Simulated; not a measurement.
# TiN: response to strain

Start from TiN in the rock salt structure (space group Fm-3m, No. 225; a = 4.233 Å; relaxed with 0.1 eV smearing). Axes: x, y, z lie along the cube axes.

Strains are applied to the cell and any free atomic positions relax; under biaxial strain the out-of-plane vector relaxes too.

Computed with r2SCAN, no spin-orbit coupling.

Notes on the quantities. energy relative to the base: free energy F; pressure: mean of the normal stresses, compression positive.

```csv
case,energy relative to the base,space group,volume per atom,pressure
base,0 meV/atom,Fm-3m (No. 225),9.48 Å³,0.0 GPa
"biaxial strain −4.72 %, plane normal [001], relaxed out of plane",+110 meV/atom,I4/mmm (No. 139),8.80 Å³,29.6 GPa
"biaxial strain −4.61 %, plane normal [001], relaxed out of plane",+105 meV/atom,I4/mmm (No. 139),(withheld),28.7 GPa
"biaxial strain +1.20 %, plane normal [001], relaxed out of plane",+5.6 meV/atom,I4/mmm (No. 139),9.66 Å³,-5.1 GPa
isotropic strain −5.73 %,+0.311 eV/atom,Fm-3m (No. 225),7.94 Å³,75.6 GPa
isotropic strain −3.83 %,+131 meV/atom,Fm-3m (No. 225),8.43 Å³,44.2 GPa
isotropic strain +1.28 %,+12 meV/atom,Fm-3m (No. 225),9.85 Å³,-10.4 GPa
uniaxial strain ε_zz = +2.01 %,+6.8 meV/atom,I4/mmm (No. 139),9.67 Å³,(withheld)
tensor shear ε_xz = +0.22 %,+0.1 meV/atom,Immm (No. 71),9.48 Å³,0.0 GPa
tensor shear ε_xz = +1.63 %,+5.7 meV/atom,Immm (No. 71),9.48 Å³,0.1 GPa
```

**Question.** What belongs in the blanks?

**Answer.** 
- biaxial strain −4.61 %, plane normal [001], relaxed out of plane, volume per atom: 8.81 Å³
- uniaxial strain ε_zz = +2.01 %, pressure: -5.4 GPa

No phonon test of stability was made. The final runs are not spin-polarised. An odd electron count without spin: TiN.
